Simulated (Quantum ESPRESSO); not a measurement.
A relaxation of the atoms of CsCl-type ScAg (Pm-3m, lowered to P4mm at the start by moving one atom; 2 atoms in the cell) with Quantum ESPRESSO.

Computed with LDA (PW92), PseudoDojo standard norm-conserving (LDA) pseudopotentials (plane waves; Quantum ESPRESSO 7.5).

Input as run:

```fortran
&control
 calculation = 'relax'
 prefix = 'pwscf'
 outdir = './out'
 pseudo_dir = './'
 forc_conv_thr = 7.8e-03
/
&system
 ibrav = 0
 nat = 2
 ntyp = 2
 ecutwfc = 90
 occupations = 'smearing'
 smearing = 'fd'
 degauss = 0.0073499
/
&electrons
 conv_thr = 1.0d-10
 mixing_beta = 0.7
/
&ions
/
ATOMIC_SPECIES
Sc    44.9559  Sc.upf
Ag   107.8682  Ag.upf
ATOMIC_POSITIONS angstrom
Sc    1.705418500    1.705418500    1.855416879
Ag    0.000000000    0.000000000    0.000000000
K_POINTS automatic
7 7 7  0 0 0
CELL_PARAMETERS bohr
   6.445547786     0.000000000     0.000000000
   0.000000000     6.445547786     0.000000000
   0.000000000     0.000000000     6.445547786
```

Output (repeated stretches shortened):

```
     Self-consistent Calculation

     iteration #  1     ecut=    90.00 Ry     beta= 0.70

     Threshold (ethr) on eigenvalues was too large:
     Diagonalizing with lowered threshold

     total energy              =    -406.56925954 Ry
     estimated scf accuracy    <       0.30166256 Ry

     iteration #  2     ecut=    90.00 Ry     beta= 0.70

     total energy              =    -406.64268382 Ry
     estimated scf accuracy    <       0.66273204 Ry

     iteration #  3     ecut=    90.00 Ry     beta= 0.70

     total energy              =    -406.74094982 Ry
     estimated scf accuracy    <       0.00757291 Ry

   [... 8 blocks of this kind left out ...]

     iteration # 12     ecut=    90.00 Ry     beta= 0.70

     total energy              =    -406.74486810 Ry
     estimated scf accuracy    <          1.1E-10 Ry

     iteration # 13     ecut=    90.00 Ry     beta= 0.70
     End of self-consistent calculation

     the Fermi energy is    13.3971 ev

!    total energy              =    -406.74486810 Ry
     estimated scf accuracy    <          6.6E-13 Ry
     smearing contrib. (-TS)   =      -0.00542600 Ry
     internal energy E=F+TS    =    -406.73944210 Ry

     convergence has been achieved in  13 iterations

     Forces acting on atoms (cartesian axes, Ry/au):

     atom    1 type  1   force =     0.00000000    0.00000000   -0.01500315
     atom    2 type  2   force =     0.00000000    0.00000000    0.01500315

     Total force =     0.021218     Total SCF correction =     0.000000

     BFGS Geometry Optimization
     Energy error            =      4.5E-04 Ry
     Gradient error          =      1.5E-02 Ry/Bohr

     number of scf cycles    =   1
     number of bfgs steps    =   0

   [... lines left out ...]
     the Fermi energy is    13.3964 ev
!    total energy              =    -406.74699237 Ry
     Total force =     0.000003     Total SCF correction =     0.000000
     bfgs converged in   7 scf cycles and   6 bfgs steps
   [... lines left out ...]
     (criteria: energy <  1.0E-04 Ry, force <  7.8E-03 Ry/Bohr)

     End of BFGS Geometry Optimization

     Final energy             =    -406.7469923730 Ry

     File ./out/pwscf.bfgs deleted, as requested
Begin final coordinates

ATOMIC_POSITIONS (angstrom)
Sc               1.7054185000        1.7054185000        1.7804280621
Ag               0.0000000000        0.0000000000        0.0749888169
End final coordinates

   JOB DONE.
```

The run converged.  The full log also holds: “WARNING: bfgs curvature condition failed, Theta= 0.895”. The full log also holds: “SCF correction compared to forces is large: reduce conv_thr to get better values”.

Summary of the result:
```
Item                                          Value
------------------------------------  -------------
Free energy E − TS                    -5534.0748 eV
Fermi level (on the code's own zero)       13.40 eV
Relaxation steps                                  6
```

The starting cell comes from a database of computed structures (which also holds hypothetical and non-ambient phases and stackings), without a prior relaxation at this level. Its lattice was rescaled by up to half a per cent. For this run, on top of that: one atom moved by 0.15 angstrom. The relaxation keeps the symmetry of its start, so its end need not be a minimum.

Cost on one core of a shared machine: roughly 4 min.
